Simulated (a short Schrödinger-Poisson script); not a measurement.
Structure: MOS inversion layer, ZrO2 on p-type Si(100), at 300 K.

| layer | material | thickness (nm) | Na (cm⁻³) |
|---|---|---|---|
| 1 | ZrO2 | 14 | - |
| 2 | Si | 320 | 1.8e18 |

The device is made up for the run: typed textbook-type constants, with dimensions and the other settings drawn at random. ZrO2: permittivity 25, conduction-band edge (eV) 1.45, gap (eV) 5.7, electron mass (mₑ) 0.3. Si: permittivity 11.7, conduction-band edge (eV) 0, gap (eV) 1.124, Nv at 300 K (cm⁻³) 3.1e19.

Channel valleys (confinement mass, in-plane density-of-states mass, number): Δ2 0.916, 0.19, 2; Δ4 0.19, 0.417, 4. At the gate the conduction-band edge of layer 1 lies 2.02 eV − eVg above the Fermi level of the channel; the field vanishes at the back. Gaps are held at their typed values at every temperature. Mesh 0.03 nm at interfaces.

From a short Schrödinger-Poisson script (our own, NumPy): 1D Poisson equation in equilibrium, electrons quantum, Hartree (BenDaniel-Duke, 12 states a valley, the channel's in-plane mass for all, wave functions ending at the dielectric), parabolic valleys, classical holes, full ionisation, no traps, pinning or gate leakage.

The same stack at other levels of the model or other numerical settings:

```csv
run,sheet density of all electrons at Vg = 2.5 V (cm⁻²),sheet density of all electrons at Vg = 1.3 V (cm⁻²),capacitance at Vg = 2.5 V (μF/cm²),centroid of the channel electrons at Vg = 2.5 V (nm),rough cost against the base
base,1.05e13,8.95e11,1.35,1.14,about 1
"electrons treated as classical, Boltzmann",1.31e13,2.02e12,1.53,0.23,0.04
"electrons treated as classical, Fermi-Dirac",1.24e13,1.93e12,1.45,0.41,0.2
mesh six times as coarse,1.05e13,8.98e11,1.35,1.14,0.3
one subband a valley,1.05e13,8.91e11,1.35,1.13,0.4
```

The classical rows ignore confinement, and Boltzmann statistics overrate the density once the band edge passes the Fermi level.
